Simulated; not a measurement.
The reference is SnS2 in the CdI2 type structure (space group P-3m1, No. 164; a = 3.669 Å, c = 5.806 Å; layered, stacked along the Cartesian z axis). Axes: x lies along a and z along c of the hexagonal cell.

(Cell as relaxed with PBE-D3(BJ).)

Levels (PAW): PBE-D3(BJ) (420 eV, spin-orbit coupling left out); r2SCAN+rVV10 (500 eV, no spin-orbit coupling).

Each level relaxes its own structure.

| base | PBE-D3(BJ) | r2SCAN+rVV10 |
|---|---|---|
| volume per atom | 22.57 Å³ | 23.07 Å³ |
| lattice parameter a | 3.669 Å | 3.661 Å |
| band gap | 1.27 eV | 1.76 eV |

Modification: the cell is compressed by 0.84 % along x with no lateral relaxation, atoms relaxed at fixed cell.

```tsv
quantity	PBE-D3(BJ)	r2SCAN+rVV10
stress (xx, yy, zz, yz, xz, xy; compression positive)	(1.09, 0.28, 0.12, -0.03, 0.00, 0.00) GPa	[?]
shortest interatomic distance	2.575 Å	[?]
energy relative to the base (free energy F)	+0.6 meV/atom	[?]
```

### Question
Given the PBE-D3(BJ) results, estimate those of r2SCAN+rVV10.

### Answer

- stress (xx, yy, zz, yz, xz, xy; compression positive), r2SCAN+rVV10: (1.17, 0.30, 0.10, -0.01, 0.00, 0.00) GPa
- shortest interatomic distance, r2SCAN+rVV10: 2.564 Å
- energy relative to the base (free energy F), r2SCAN+rVV10: +0.7 meV/atom

PBE-D3(BJ)'s shortest interatomic distance lies 0.0119 Å above r2SCAN+rVV10's (0.5 %). Neither level is exact; r2SCAN+rVV10 is the comparison here, not a measurement.

The cells carry an imposed strain or load. No phonon test of stability was made.
